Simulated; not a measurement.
Consider CeO2 in the fluorite structure (space group Fm-3m, No. 225; a = 5.464 Å). Axes: x, y, z lie along the cube axes.

Calculations: PBE, no spin-orbit coupling.

Free-standing slabs (3 atom(s) a layer) normal to [111] with 15 Å of vacuum; in-plane cell held at bulk.

One change was made to it. Results:

The smallest direct gap falls by 0.07 eV to 1.90 eV; the gap character comes out as indirect, k = (0, 0.300, 0) in the run's primitive reciprocal basis → M; the band gap shrinks by 0.04 eV (1.89 eV → 1.85 eV).

Q: Which of these changes matches the shifts?
A) 1 layer
B) 2 layers
C) 6 layers

A: C, 6 layers. For comparison, the band gap in the other runs: 1 layer gives 1.78 eV; 2 layers gives 1.80 eV.

Stability against distortions was not tested. Seeded moments were not kept for the base. The final runs are not spin-polarised. k-point labels follow each cell's own Brillouin zone.
